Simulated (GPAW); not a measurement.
GPAW 25.7.0, DFT, PBE, plane waves, PAW datasets of gpaw-data 1.0.1: HgO (from the phase in space group 154, mp-1077107) (O3Hg3), 6 atoms. Basis and mesh were picked for this test and aren't claimed converged.

```
Property                                                                Value
-------------------------------------------  --------------------------------
cell                                         3.75, 3.75, 8.90 Å; 90, 90, 120°
task                                                                      scf
mode.name                                                                  pw
mode.ecut                                                              500 eV
xc                                                                        PBE
k mesh                                                                  4×4×2
kpts.gamma                                                               true
occupations.name                                                  fermi-dirac
occupations.width                                                     0.02 eV
convergence.density (electrons an electron)                             1e-05
maxiter                                                                   150
parallel.kpt                                                                2
parallel.band                                                               1
parallel.domain                                                             1
parallel.sl_auto                                                        false
parallel.augment_grids                                                   true
eigensolver.name                                                dav (default)
eigensolver.niter                                                 2 (default)
mixer.method                                               separate (default)
convergence.eigenstates (eV² an electron)                     4e-08 (default)
convergence.energy (eV an electron)                          0.0005 (default)
k-points after symmetry                                                    20
bands                                                                      48
electrons                                                                  72
plane waves                                                              2772
coarse grid                                                          20*20*48
symmetry operations                                                         1
```

One run each.

All on 2 ranks. Base settings, kept where nothing else is said: mixer.beta = 0.05 (default), mixer.nmaxold = 5 (default), mixer.weight = 50 (default), mixer.backend = pulay (default). The settings tried:
- mixer.backend = broyden
- mixer.backend = fft
- mixer.beta = 0.2, mixer.backend = broyden
- mixer.nmaxold = 16, mixer.weight = 100
- mixer.beta = 0.1, mixer.nmaxold = 10
- mixer.beta = 0.1, mixer.nmaxold = 3, mixer.weight = 1
- mixer.beta = 0.2, mixer.nmaxold = 8, mixer.weight = 10
- mixer.beta = 0.2
- mixer.beta = 0.6, mixer.nmaxold = 8, mixer.weight = 1
- mixer.beta = 0.3, mixer.nmaxold = 3, mixer.weight = 1
- mixer.beta = 0.4, mixer.nmaxold = 8, mixer.weight = 1
- mixer.beta = 0.4, mixer.nmaxold = 8, mixer.backend = broyden
- mixer.beta = 0.2, mixer.backend = fft
- mixer.beta = 0.1
- the base settings

Which settings need the fewest SCF iterations, which the most, and do any fail to converge?

Fewest SCF iterations, with those close behind: mixer.beta = 0.6, mixer.nmaxold = 8, mixer.weight = 1 (11); mixer.beta = 0.4, mixer.nmaxold = 8, mixer.weight = 1 (12); mixer.beta = 0.2, mixer.nmaxold = 8, mixer.weight = 10 (12); mixer.beta = 0.4, mixer.nmaxold = 8, mixer.backend = broyden (14); mixer.beta = 0.2, mixer.backend = fft (14); mixer.beta = 0.2 (14). Most among those that reach the base run's result: mixer.backend = broyden (41). All converged.

```json
[
 {"setting": "mixer.beta = 0.6, mixer.nmaxold = 8, mixer.weight = 1", "SCF iterations": "11", "end": "converged"},
 {"setting": "mixer.beta = 0.4, mixer.nmaxold = 8, mixer.weight = 1", "SCF iterations": "12", "end": "converged"},
 {"setting": "mixer.beta = 0.2, mixer.nmaxold = 8, mixer.weight = 10", "SCF iterations": "12", "end": "converged"},
 {"setting": "mixer.beta = 0.4, mixer.nmaxold = 8, mixer.backend = broyden", "SCF iterations": "14", "end": "converged"},
 {"setting": "mixer.beta = 0.2, mixer.backend = fft", "SCF iterations": "14", "end": "converged"},
 {"setting": "mixer.beta = 0.2", "SCF iterations": "14", "end": "converged"},
 {"setting": "mixer.beta = 0.3, mixer.nmaxold = 3, mixer.weight = 1", "SCF iterations": "15", "end": "converged"},
 {"setting": "mixer.beta = 0.1, mixer.nmaxold = 10", "SCF iterations": "16", "end": "converged"},
 {"setting": "mixer.beta = 0.2, mixer.backend = broyden", "SCF iterations": "16", "end": "converged"},
 {"setting": "mixer.nmaxold = 16, mixer.weight = 100", "SCF iterations": "20", "end": "converged"},
 {"setting": "mixer.beta = 0.1", "SCF iterations": "22", "end": "converged"},
 {"setting": "mixer.backend = fft", "SCF iterations": "24", "end": "converged"},
 {"setting": "the base settings", "SCF iterations": "25", "end": "converged"},
 {"setting": "mixer.beta = 0.1, mixer.nmaxold = 3, mixer.weight = 1", "SCF iterations": "31", "end": "converged"},
 {"setting": "mixer.backend = broyden", "SCF iterations": "41", "end": "converged"}
]
```
